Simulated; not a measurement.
A computed series for Al2Cu: alloy series

Base system: Al₂Cu (space group I4/mcm, No. 140; a = 6.006 Å, c = 4.790 Å).

The other end (x = 1) is Al2Pt (space group I4/mcm, No. 140; a hypothetical phase, not in the database extracts checked): 16.05 Å³/atom, gap zero; this end may not be an ambient phase.

Pt replaces a fraction x of Cu; each row is one arrangement (x, atoms in the cell, starting space group or random), fully relaxed.

Level of theory: Kohn–Sham DFT with the r2SCAN functional, run with PAW and 500 eV plane waves, without spin-orbit coupling.

Notes on the quantities. deviation of the volume from the linear: Vegard-type) interpolation; mixing energy: to 0.01 eV only: unlike meshes or grids; against an end that may be hypothetical.

| case | deviation of the volume from the linear | mixing energy | shortest interatomic distance | density |
|---|---|---|---|---|
| base | – | – | 2.395 Å | 4.52 g/cm³ |
| x(Pt) = 0.25, 12 atoms, P422 | +0.2 % | -0.01 eV/atom | 2.440 Å | 5.61 g/cm³ |
| x(Pt) = 0.5, 12 atoms, P4/mcc | +1.1 % | +0.03 eV/atom | 2.554 Å | 6.59 g/cm³ |
| x(Pt) = 0.75, 12 atoms, C2 | +0.3 % | -0.01 eV/atom | 2.441 Å | 7.63 g/cm³ |
| x(Pt) = 0.75, 12 atoms, P422 | +0.5 % | 0.00 eV/atom | ___ | 7.62 g/cm³ |
| x(Pt) = 0.75, 12 atoms, C222 | +0.5 % | 0.00 eV/atom | ___ | 7.62 g/cm³ |

### Question
Complete the table.

### Answer

- x(Pt) = 0.75, 12 atoms, P422, shortest interatomic distance: 2.582 Å
- x(Pt) = 0.75, 12 atoms, C222, shortest interatomic distance: 2.585 Å

Each cell is one ordered arrangement of few atoms, which overstates ordering effects compared with a random alloy. No phonon test of stability was made. The final runs are not spin-polarised.
